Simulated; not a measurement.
# Sr(Zr,Hf)O3: Hf3Sr4ZrO12

A 20-atom cell of Sr(Zr,Hf)O3 started in the perovskite structure, site fractions Zr 0.250, Hf 0.750, short-range order -0.33 among the nearest mixed sites of the first mixed sublattice (0 is random, a negative value favours unlike neighbours), space group P-1 at the end.

Computed with PBE (plane waves to 420 eV, PAW). Scalar-relativistic, without spin–orbit coupling; PBE gaps are too small against experiment. Its k-point mesh 4×4×3, Fermi–Dirac width 0.01 eV.

The volume per atom is 14.00 Å³ and the O–Sr bonds (within 1.22 times the sum of covalent radii) comes out as 2.728 Å on average, from 2.532 to 2.928 (32). The Hf–Sr bonds (within 1.22 times the sum of covalent radii) comes out as 3.570 Å on average, from 3.442 to 3.716 (24) and the Hf–O bonds (within 1.22 times the sum of covalent radii) is 2.101 Å on average, from 2.097 to 2.103 (18). The Sr–Zr bonds (within 1.22 times the sum of covalent radii) is 3.574 Å on average, from 3.449 to 3.716 (8), the check of the structure type is not passed: over a tenth of the atoms count other neighbours than the ideal type within 1.2 times their shortest bond (scaled by covalent radii), so no mixing enthalpy is given and the PBE gap over the mesh and listed points off it comes out as 4.05 eV.

```xyz
20
Lattice="4.1093 4.1084 -0.0007 -4.1399 4.1391 -0.0008 0.0001 -0.0015 8.2283" Properties=species:S:1:pos:R:3 pbc="T T T"
Sr     0.0873    -0.1362     0.0072
Sr    -0.0908     0.1469     4.1097
Sr     0.1250     4.0401     0.0055
Sr    -0.1593     4.2181     4.1098
Hf     2.0529     2.0596     2.0581
Hf     2.0529     2.0588     6.1722
Hf    -2.0717     2.0749     2.0580
Zr    -2.0717     2.0741     6.1722
O      1.6856     1.8298     0.0013
O      2.4202     2.2893     4.1148
O     -1.8427     2.4466     0.0064
O     -2.3007     1.7031     4.1096
O     -2.3347     4.1373     2.3739
O     -2.3604     4.1421     5.8540
O      2.3005     4.1209     1.7414
O      2.3264     4.1146     6.4896
O     -0.0097     2.3219     2.3719
O     -0.0034     2.3489     5.8563
O     -0.0245     5.9363     1.7434
O     -0.0306     5.9078     6.4873
```
